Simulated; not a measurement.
Terminations of the (0001) surface of wurtzite CdSe (Cd plane on top), measured from the surface '2x2 with 2 H on 4 top atoms'. Atoms come from or go to: Al: fcc Al, C: graphite, F: ½ F2(g), H: ½ H2(g), Mg: hcp Mg, N: ½ N2(g), O: ½ O2(g), S: ⅛ S8(g), Se: trigonal Se, Si: silicon. ΔE is the energy of forming the row's surface from that one (negative: more stable at these reservoirs); the vacuum level's shift is aligned on the shared bottom. No zero-point or thermal terms. These are constructed structures in small cells; real faces may alloy, dewet or reconstruct in larger ones, and not all known structures of the face are among them. Slabs of about 15 Å with all that they carry, Fermi-Dirac smearing of 0.025 eV. Bottom of the slabs: H caps. Relaxed from the named starts with such symmetry as they have, on meshes of like density; energies extrapolated to zero smearing; no spin-orbit coupling, no U. Spin-polarised runs, if any, are marked in brackets, and their order is one that fits the cell; the others ran without spin. Where a second, spin-polarised start was run, the lower counts. A dash marks a value that is undefined for that row (no clear gap, or no work function of a gapped slab) or was not read reliably on its mesh.

These are PBE (plane waves to 420 eV, PAW) values and carry that method's errors.

```tsv
surface	atoms added per 1x1	ΔE per 1x1 (eV)	slab gap (eV)	shift of the vacuum level (eV)	work function (eV)
2x2 Si adatom at H3	-0.5 H, +0.25 Si	0.45	–	-1.20	–
F on every top atom	+1 F, -0.5 H	…	–	3.77	10.15
2x2 O adatom at H3	-0.5 H, +0.25 O	-0.27	…	-0.94	–
CH3 on every top atom	+1 C, +2.5 H	0.13	–	-0.43	–
2x2 Al adatom at T4 [spin, 0.8 μB a cell]	+0.25 Al, -0.5 H	0.35	–	-1.12	4.08
2x2 Mg adatom at T4	-0.5 H, +0.25 Mg	0.34	–	-1.54	3.73
SH on every top atom	+0.5 H, +1 S	-0.32	–	0.33	6.66
2x2 cell from a buckled start (3 Cd–Se bonds broke)	-0.5 H	-0.06	0.78	-0.77	–
H on every top atom	+0.5 H	0.97	–	0.80	6.93
2x2 with 3 H on 4 top atoms [spin, 0.6 μB a cell]	+0.25 H	…	–	0.50	6.74
2x2 Se adatom at H3	-0.5 H, +0.25 Se	-0.32	0.75	-0.58	–
2x2 with 2 NH2 on 4 top atoms	+0.5 H, +0.5 N	-0.30	0.52	-0.05	–
```

Task: Complete the blanks.

Result: 
- F on every top atom, ΔE per 1x1 (eV): -1.78
- 2x2 O adatom at H3, slab gap (eV): 0.60
- 2x2 with 3 H on 4 top atoms [spin, 0.6 μB a cell], ΔE per 1x1 (eV): 0.48
